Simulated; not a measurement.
AlP under load (space group R3m): band-edge transport data

Here is the system:

```
AlP
1.0
   -0.03066     2.71307     2.71307
    2.71307    -0.03066     2.71307
    2.71307     2.71307    -0.03066
Al P
1 1
Direct
  0.00091   0.00091   0.00091
  0.74909   0.74909   0.74909
```

The numbers are results of PBEsol with spin-orbit coupling, rigid bands (plane waves, PAW), not measurements. Condition of this run: uniaxial stress along [111] of 2 GPa (compression positive) (the target of the relaxation). Geometry: cell and atoms relaxed with PBEsol, then loaded as said.

| Quantity | Value |
|---|---|
| band gap | 1.33 eV |
| electron conductivity mass (300 K, dilute, from the conductivity averaged over directions) | 0.33 mₑ |
| hole conductivity mass (300 K, dilute, from the conductivity averaged over directions; much lighter along [111] than across it) | 0.51 mₑ |
| effective density of states N_c (300 K) | 1.7e19 cm⁻³ |
| effective density of states N_v (300 K) | 1.9e19 cm⁻³ |
| density-of-states mass, electrons | 0.78 mₑ |
| density-of-states mass, holes | 0.83 mₑ |
| Seebeck coefficient, n-type 1e19 cm⁻³, 300 K | -263 μV/K |
| best n-type power factor at 300 K for τ = 10 fs (along a cubic axis, all three being equivalent under this load; densities from 1e16 to 1e21 cm⁻³ tried, whether or not they can be reached) | 7.9 μW/(cm·K²) at 1e20 cm⁻³ |
| Seebeck coefficient, p-type 1e19 cm⁻³, 300 K | 312 μV/K |

Rigid bands; masses and Seebeck coefficients take one relaxation time τ for all states and one kind of carrier; polarons and phonon drag are left out.
